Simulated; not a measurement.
A working input for Fe3O12B4Nd (R32, 20 atoms in the cell) (DFT, r2SCAN, plane waves, default PAW files made with PBE):

Input:
```yaml
# NdFe3(BO3)4
crystal:
  lattice:
    - [4.896274, 2.826864, 2.591784]
    - [-4.896274, 2.826864, 2.591784]
    - [0.000000, -5.653730, 2.591784]
  atoms:
    - { symbol: Fe, position: [0.551100, 0.448900, 0.000000], spin: 4.0 }
    - { symbol: Fe, position: [0.000000, 0.551100, 0.448900], spin: 4.0 }
    - { symbol: Fe, position: [0.448900, 0.000000, 0.551100], spin: 4.0 }
    - { symbol: O, position: [0.090300, 0.909700, 0.500000] }
    - { symbol: O, position: [0.500000, 0.090300, 0.909700] }
    - { symbol: O, position: [0.909700, 0.500000, 0.090300] }
    - { symbol: B, position: [0.500000, 0.500000, 0.500000] }
    - { symbol: O, position: [0.355700, 0.644300, 0.500000] }
    - { symbol: O, position: [0.500000, 0.355700, 0.644300] }
    - { symbol: O, position: [0.644300, 0.500000, 0.355700] }
    - { symbol: Nd, position: [0.000000, 0.000000, 0.000000], spin: 3.0 }
    - { symbol: B, position: [0.945600, 0.054400, 0.500000] }
    - { symbol: B, position: [0.500000, 0.945600, 0.054400] }
    - { symbol: B, position: [0.054400, 0.500000, 0.945600] }
    - { symbol: O, position: [0.969900, 0.213000, 0.373500] }
    - { symbol: O, position: [0.373500, 0.969900, 0.213000] }
    - { symbol: O, position: [0.213000, 0.373500, 0.969900] }
    - { symbol: O, position: [0.626500, 0.787000, 0.030100] }
    - { symbol: O, position: [0.787000, 0.030100, 0.626500] }
    - { symbol: O, position: [0.030100, 0.626500, 0.787000] }
basis:
  ecutwfc: 500.0
kpoints:
  mp_grid: { grid: [3, 3, 3] }
hamiltonian:
  xc: r2scan
  pseudopotentials: { kind: paw }
magnetization:
  spin_polarized: true
scf:
  occupations: { method: fermi_dirac, width: 0.136 }
output:
  forces: true
  eigenvalues: true
  stress: true
```

The run converged in 59 iterations: free energy E − TS (on the zero of these files) -28268.3540 eV; pressure -11.68 GPa; largest force (vector length) 1.174 eV/Å; size of the cell's spin moment 17.99 μB. Each of these slips is then made, one at a time:

(1)
fractional positions typed under position_ang

(2)
```diff
+  max_iter: 40
+  convergence: { dr2_threshold: 1.0e-22 eV }
```

Problem. What happens in each case?

Solution. 
(1) Fractional and Cartesian coordinates mixed up. The program stopped before any SCF iteration.
```
SCF: the overlap matrix is not positive definite, so this SCF or pass stopped before solving anything: energies and bands computed with it would not be physical. With PAW pseudopotential files every eigenvalue of that matrix must be above 0; at 14 of 14 k-points the lowest is not, and the worst, at k-point 3 (counted from zero), is -1.6e-1 (as comp [...]
```

(2) A threshold far tighter than needed, beside a limit on iterations. The run ended unconverged after 40 iterations.
```
did not converge after 40 iterations: onsite_residual = 7.15e-13 (threshold 1.00e-22), under the density mixer `broyden`, which `scf.mixing.algorithm: auto` chose by the deck's other keys (type `scf.mixing.algorithm: broyden` to keep it); raise `scf.max_iter`, which need not help a stalled SCF, or adjust the mixing (`scf.mixing`) or, under a smeari [...]
```

The starting cell comes from a database of published, mostly measured structures (it also holds non-ambient and calculated ones), without a prior relaxation at this level. Its lattice was rescaled by a random factor within 2.5 % of one. The magnetic order is the one reached from the typed start; others were not searched systematically. With U or open f shells several self-consistent states can exist. The f electrons are in the valence without U or exact exchange, which can misplace them near the Fermi level. Spin-orbit terms, which matter for f shells, are left out. The program warned that, by what it read of turns of the moments, another magnetic order lies lower. In the base run, with a pressure of about -12 GPa the cell is away from its equilibrium volume at this level. In the base run, forces exceed 1 eV/Å. The program's pressure includes its estimate of the finite-basis (Pulay) stress.

Left out of this page: 4 runs of the series with a known weakness of the program.
